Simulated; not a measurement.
## Variants of one calculation on KI (Fm-3m, 2 atoms in the cell)

```
CELL_PARAMETERS angstrom
      0.00000     3.55448     3.55448
      3.55448     0.00000     3.55448
      3.55448     3.55448     0.00000
ATOMIC_POSITIONS crystal
  K  0.00000 0.00000 0.00000
  I  0.50000 0.50000 0.50000
```

Base run A: HSE06, PAW files made with PBE, self-consistent single point.

Its settings: basis.ecutwfc = 420 eV; kpoints.mp_grid.grid = 6 6 6; hamiltonian.xc = hse06; hamiltonian.pseudopotentials = {kind: paw} (the program's default PAW files); scf.occupations.method = fixed.

The starting cell comes from a database of computed structures (which also holds hypothetical and non-ambient phases and stackings), without a prior relaxation at this level. Its lattice was rescaled by a random factor within 2.5 % of one. Spin-orbit coupling is off. The program's pressure includes its estimate of the finite-basis (Pulay) stress.

ΔF is the free energy per atom less that of run A. A dash stands where there is no value to compare (another energy zero or no entropy term, no result, no spin, no clean gap, or a mesh too coarse for one). Total energies depend on the potentials, the functional and any Hubbard or dispersion term, so they are compared only between runs that share all of them.

These are the values that this program gave, and no reference.

Run A gave: pressure (GPa) 0.17; gap on the mesh (eV) 4.919; k-points 16.

Runs:
- B: hamiltonian.xc: hse06 → pbe [PBE]
- C: hamiltonian.xc: hse06 → pbe0 [PBE0]
- D: kpoints.mp_grid.grid: 6 6 6 → 5 5 5
- E: kpoints.mp_grid.shift: default → 0 0 0.5
- F: scf.convergence.dr2_threshold: default (1e-07 eV) → 1e-12 eV
- G: scf.mixing.preconditioner: default (the program chose none) → kerker
- H: scf.mixing.algorithm: default (the program chose MSR1) → anderson; scf.mixing.beta: default → 0.1

Task: What does run B change against A?

Result: The pressure goes from 0.17 to 0.35 GPa and the gap on the mesh goes from 4.919 to 3.924 eV.

Task: What does run E change against A?

Result: The free energy stays essentially unchanged (within 1 meV/atom), the pressure stays at 0.17 GPa and the gap on the mesh goes from 4.919 to 5.121 eV. The material's gap hasn't changed: the shifted mesh misses Γ, where KI has its smallest gap, so it reads too large a value.

Task: What does run C change against A?

Result: The pressure hardly changes (0.17 to 0.15 GPa) and the gap on the mesh goes from 4.919 to 5.607 eV.

| run | ΔF (meV/atom) | pressure (GPa) | gap on the mesh (eV) | k-points |
|---|---|---|---|---|
| A | 0.00 | 0.17 | 4.919 | 16 |
| B | – | 0.35 | 3.924 | 16 |
| C | – | 0.15 | 5.607 | 16 |
| D | 0.04 | 0.17 | 4.919 | 10 |
| E | 0.00 | 0.17 | 5.121 | 28 |
| F | 0.00 | 0.17 | 4.919 | 16 |
| G | 0.00 | 0.17 | 4.919 | 16 |
| H | 0.00 | 0.17 | 4.919 | 16 |

Left out of this page: 2 runs of the series stopped by limits of time or memory.

Keys are those of the program.
